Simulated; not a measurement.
The parent structure is PbI₂ in the CdI2 type structure (space group P-3m1, No. 164; a = 4.560 Å, c = 7.054 Å).

Perturbation: 0.254 electrons added to each cell, a density of 2.0×10^21 cm⁻³, with a uniform compensating background at fixed cell and a 300 K Fermi–Dirac width.

All numbers come from r2SCAN+rVV10 (PAW; 500 eV plane waves; without spin-orbit coupling).

Base, band edges from the VBM (valence, conduction): K -0.77, 4.54; H -0.15, 3.62; M -0.43, 3.18; L -0.76, 3.48; A 0.00, 2.58; Γ -0.80, 2.82 eV.

Q: Give the band edges at the high-symmetry points of the new zone, measured from its valence-band maximum.

A: 
```csv
point,valence edge (eV),conduction edge (eV)
Γ,-0.81,2.82
M,-0.43,3.21
K,-0.74,4.60
A,0.00,2.60
L,-0.75,3.50
H,-0.12,3.66
```

The gap is 2.60 eV, direct at A.

Carriers are added with a uniform compensating background; total energy and stress of such cells depend on the potential's zero and are not compared; many-body gap narrowing is missing at this level. With I and Pb present, leaving out spin-orbit coupling can change the band edges. Whether these cells are dynamically stable was not tested.
